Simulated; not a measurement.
## Carrier doping in ZnO

The parent structure is ZnO in the wurtzite structure (space group P6_3mc, No. 186; a = 3.235 Å, c = 5.211 Å).

Carriers are added at fixed cell with a uniform background; the Fermi–Dirac width is that of 300 K.

Calculations: r2SCAN (plane waves to 500 eV, PAW, no SOC).

Notes on the quantities. Fermi level from band edge: Fermi level relative to the doped band's edge (positive inside the band; to 0.05 eV).

```csv
hole density (10^21 cm⁻³),Fermi level from band edge (eV)
1,0.10
5,0.30
7,?
10,0.40
```

Question: Fit E_F = C n^s, fitted as a line in log–log form (a parabolic band gives s = 2/3) to the rows shown and predict the withheld row.

Answer: Least squares on the printed values gives C = 0.10 eV, s = 0.62 (largest residual 0.02 eV); this predicts 0.34 eV, and the run gives 0.35 eV, in agreement.

Charged cell with a jellium background: band edges are those of the host's band count, energies are not comparable with the neutral cell, and many-body gap narrowing is missing. No phonon test of stability was made.

The program is an electronic-structure code.
